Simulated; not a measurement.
Band offset of BN/BeO (10-10) on BeO by the potential line-up, from a (10-10) superlattice of 4 layers of BN and 4 of BeO (both in the wurtzite type), in-plane lattice that of BeO, to which BN is strongly stretched (its bulk edges below are for BN under the same in-plane strain, not for relaxed BN); the cell holds B8N8Be8O8 (BN held in this type, which need not be the stable form). Offsets are the edge of BeO less that of BN.

All values below come from PBE (plane waves to 420 eV, PAW). No spin–orbit coupling; PBE gaps are too small against experiment. Its k-point mesh 9×6×2, Fermi–Dirac width 0.01 eV.

```tsv
quantity (eV)	BN	BeO
valence edge over the bulk's mean potential (PBE)	7.971	3.816
conduction edge over the same (PBE)	13.193	11.269
```

In the superlattice the mean electrostatic potential energy in BeO lies +1.543 eV against that in BN (PBE).

Problem. Work out the offsets and the type of alignment.

Solution. Valence: 3.816 − (7.971) + (+1.543) = -2.612 eV. Conduction: 11.269 − (13.193) + (+1.543) = -0.381 eV. The junction is type II (staggered).
